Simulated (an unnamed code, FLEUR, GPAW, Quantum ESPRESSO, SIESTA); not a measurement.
Ta4N3 (I4/mmm, 7 atoms in the cell) computed with different codes at matched settings

Self-consistent single point, at a second geometry (lattice scaled by 0.98). First geometry:

```
Ta4N3
1.0
   -2.16794     2.16794     4.24165
    2.16794    -2.16794     4.24165
    2.16794     2.16794    -4.24165
Ta N
4 3
Direct
  0.00000   0.50000   0.50000
  0.50000   0.00000   0.50000
  0.26382   0.26382   0.00000
  0.73618   0.73618   0.00000
  0.75000   0.25000   0.50000
  0.25000   0.75000   0.50000
  0.00000   0.00000   0.00000
```

Shared settings, as the unnamed code writes them: kpoints.mp_grid.grid = 7 7 7; scf.occupations.method = gaussian; scf.occupations.width = 0.1 eV. Potentials and cutoffs stand in the table.

```
code                                                                                                                                      model  ΔF from the first geometry (meV/atom)  pressure (GPa)  largest force (eV/Å)           cutoff
----------------  -----------------------------------------------------------------------------------------------------------------------------  -------------------------------------  --------------  --------------------  ---------------
Quantum ESPRESSO                                                                           PBEsol, GBRV 1.5 ultrasoft (PBESOL) pseudopotentials                                   74.2           28.90                 0.235            40 Ry
FLEUR                                                                           PBEsol, all-electron FLAPW (FLEUR), scalar-relativistic valence                                      –               –                 0.265  Kmax 4.5 1/bohr
SIESTA            GGA PBEsol, numerical atomic orbitals DZP, PseudoDojo PBEsol standard norm-conserving potentials (rewritten from UPF to PSML)                                   92.0           35.95                 0.124      grid 400 Ry
unnamed                                                                                                         PBEsol, PAW files made with PBE                                   72.4           29.99                 0.248           420 eV
GPAW                                                                                      PBEsol, GPAW PAW datasets PBEsol (made by gpaw-setup)                                   74.8               –                 0.250           950 eV
```

For Quantum ESPRESSO (by 1.6 GPa) the energy change implies a higher mean pressure, against the two pressures, than for the other programs: a sign of finite-basis (Pulay) stress.

A dash marks a value that a program does not give, or that is left out as unsure.

On the unnamed code's run: spin-orbit coupling is off. Spin polarisation is off; with an odd number of electrons in the cell that forces a metal, and a magnetic state may lie lower.

The spread over the programs that give each value: ΔF from the first geometry within 19.6 meV/atom; pressure within 7.05 GPa; largest force within 0.141 eV/Å.

SIESTA uses small atom-centred bases, whose incompleteness enters pressures, forces and empty levels differently from a plane-wave cutoff. FLEUR treats all electrons, but the usual bases taken here (sphere radii, linearisation, local orbitals, empty states) were not tested for convergence, so the values are no reference for the others. The unnamed code's pressure is given at a fixed set of plane waves, as the other plane-wave codes print theirs; with its correction for the finite basis it is 30.25 GPa (the shift of 0.26 GPa shows how far the cutoff is from converged). The pressure of GPAW is left out: its cutoff lies under the one at which its stress was checked. In the pressure, SIESTA (by 6.51) lies more than 1 GPa from the median of the plane-wave programs. In the largest force, SIESTA lies more than 0.08 eV/Å below each of the plane-wave programs.

The starting cell comes from a database of computed structures (which also holds hypothetical and non-ambient phases and stackings), without a prior relaxation at this level. Its lattice was rescaled by a random factor within 2.5 % of one. For this run, on top of that: lattice scaled by 0.98.

Left out of this page: Elk (not drawn, or without a comparable value).

Keys are those of the unnamed code.
